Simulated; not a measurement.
Start of a relaxation of bcc Ta (1 1 1) on zinc-blende CdTe (1 1 1) (film strained to the substrate, started from cuts of the bulks and a machine-learned relaxation; slabs Cd4Te4 and Ta10, which can lie off the formulas), prepared with a machine-learned potential:

```xyz
18
Lattice="4.6810 0.0000 -0.0178 -2.3405 4.0539 -0.0025 -1.8639 0.2589 24.7477" Properties=species:S:1:pos:R:3 pbc="T T T"
Cd    -0.0687     1.6536     0.1448
Cd     2.9188     0.9385     4.6391
Cd    -1.7537     3.6694     8.4913
Cd     0.2290     1.6719    12.3014
Te     2.5479     0.4149     1.8124
Te    -1.7692     3.6386     5.6340
Te     0.5871     2.3180     9.5132
Te     2.5714     0.4779    13.5397
Ta     2.5755     1.8560    16.2176
Ta     0.2339     0.5080    15.3121
Ta     0.2453     0.5103    18.0507
Ta     0.2379     3.2078    16.9951
Ta     0.2827     3.2200    19.9454
Ta    -2.0793     1.8638    19.0291
Ta    -1.9910     1.8834    21.9125
Ta     0.3169     0.5254    20.9086
Ta     0.3755     0.5394    23.6345
Ta     0.3674     3.2386    22.8232
```

Level of theory: PBE (plane waves to 420 eV, PAW). Scalar-relativistic, without spin–orbit coupling; the runs are not spin-polarised. Its k-point mesh 8×8×1, Fermi–Dirac width 0.05 eV.

Held fixed: cell quantities a, b, gamma; free forces relaxed under 0.04 eV/Å.

Q: What does it relax into, and how much energy is released?

A: The energy falls by 0.484 eV, and the end has space group P1.

```xyz
18
Lattice="4.6807 -0.0009 -0.0635 -2.3415 4.0519 -0.1098 -2.1045 -0.5342 24.9214" Properties=species:S:1:pos:R:3 pbc="T T T"
Cd     0.0819     1.8127     0.2228
Cd     2.4099     0.5246     4.5602
Cd    -2.2006     3.3816     8.3264
Cd     0.1583     2.1611    12.2017
Te     2.4450     0.5149     1.6607
Te    -2.2565     3.2629     5.4474
Te     0.1543     2.0674     9.3116
Te     2.5192     0.8560    13.4848
Ta     2.5358     0.9680    16.2898
Ta     0.1834    -0.4109    15.5620
Ta     0.2216    -0.3176    18.2008
Ta     0.2072     2.3488    17.1209
Ta     0.2470     2.4512    20.0583
Ta    -2.1046     1.0697    19.2228
Ta    -2.0665     1.1708    22.1250
Ta     0.2596    -0.2184    21.0434
Ta     0.2955    -0.1259    23.7636
Ta     0.2847     2.5492    22.8760
```
